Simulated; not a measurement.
We consider pyrite PtAs2, described by r²SCAN (plane waves, PAW).

Run with plane-wave cutoff 560 eV, 6×6×6 k mesh, Fermi–Dirac smearing 0.01 eV, scalar-relativistic PAW data made under PBE.

Properties against volume:

Shape and atoms are relaxed at each volume.

| V (Å³/atom) | P (GPa) | direct gap at Γ (eV) |
|---|---|---|
| 17.362 | 6.90 | 1.945 |
| 17.724 | 3.24 | 1.861 |
| 18.085 | 0.00 | 1.780 |
| 18.447 | -2.87 | 1.704 |
| 18.809 | -5.41 | 1.632 |

The fundamental gap (0.36 eV at the equilibrium volume, with added k points) lies elsewhere than Γ–Γ.

Note: the bulk modulus comes from volumes at which shape and atoms were relaxed.

Spin–orbit coupling is not included; with these elements it can move the gap by several tenths of an eV or more.
